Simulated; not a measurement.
# Ti-slab (√7×√7) on hBN (3×3), twisted by 160.9° (the planes next to the gap being B/N below and Ti above; layers strained to one cell); the local minimum reached from a spacing of 3.4 Å, and another start can end elsewhere

These are PBE+D3(BJ) (plane waves to 420 eV, PAW) values and carry that method's errors. No spin–orbit coupling; the runs are not spin-polarised. Its k-point mesh 5×5×1, Fermi–Dirac width 0.05 eV. A dipole correction is on.

| Quantity | Result |
|---|---|
| gap between facing atomic planes | 3.43 Å |
| step of the vacuum level across the stack (top less bottom) | +1.07 eV |
| in-plane strain of Ti-slab against the same thin slab relaxed alone | -1.2 % |
| interaction energy of the frozen layers | -25.9 meV/Å² |
| end of the close start of the same cell | spacing 1.91 Å, energy -42.8 meV/Å² against this one |
| interaction energy without the D3 term at this geometry | +5.3 meV/Å² |
| work functions of the lower and upper faces | 3.49 and 4.56 eV |
| electron and hole barriers of hBN, by shifting the isolated sheet's edges rigidly with the potential inside it | 2.21 and 2.46 eV |
| work function of the free Ti-slab face | 4.57 eV |
| electron barrier by the Schottky–Mott rule, from the layers frozen as in the stack | 3.47 eV |

```xyz
46
Lattice="7.5265 0.0000 0.0000 -3.7632 6.5181 0.0000 0.0000 0.0000 28.0000" Properties=species:S:1:pos:R:3 pbc="T T T"
B      0.0023     1.4491     8.8204
B     -1.2534     3.6199     8.7870
B     -2.5094     5.7916     8.8204
B      2.5092     1.4481     8.8083
B      1.2550     3.6227     8.7870
B     -0.0016     5.7936     8.7870
B      5.0178     1.4490     8.8083
B      3.7627     3.6211     8.8083
B      2.5071     5.7955     8.8204
N      1.2561     0.7217     8.8178
N      0.0025     2.8973     8.7789
N     -1.2553     5.0673     8.7789
N      3.7634     0.7240     8.7880
N      2.5085     2.8969     8.7880
N      1.2529     5.0716     8.7789
N      6.2734     0.7269     8.8178
N      5.0178     2.8972     8.7880
N      3.7602     5.0695     8.8178
Ti     3.2406     4.9785    12.2577
Ti     6.4544     1.2224    12.2577
Ti    -1.6203     4.0375    12.3117
Ti     1.5947     0.3172    12.2577
Ti     1.0768     3.0961    12.3117
Ti     0.5435     5.9026    12.3117
Ti     3.7632     2.1727    12.2553
Ti     2.1606     6.2012    14.4751
Ti     5.3726     2.4573    14.4631
Ti    -2.6875     5.2886    14.4751
Ti     0.5269     1.5463    14.4751
Ti     0.0000     4.3454    14.4883
Ti     3.2050     0.6366    14.4631
Ti     2.7121     3.4242    14.4631
Ti     3.2256     4.9662    16.8817
Ti     6.4512     1.2415    16.8817
Ti    -1.6128     4.0350    16.8859
Ti     1.6128     0.3104    16.8817
Ti     1.0752     3.1039    16.8859
Ti     0.5376     5.8973    16.8859
Ti     3.7632     2.1727    16.8807
Ti     2.1504     6.2077    19.0790
Ti     5.3760     2.4831    19.0773
Ti    -2.6880     5.2766    19.0790
Ti     0.5376     1.5519    19.0790
Ti     0.0000     4.3454    19.0805
Ti     3.2256     0.6208    19.0773
Ti     2.6880     3.4142    19.0773
```
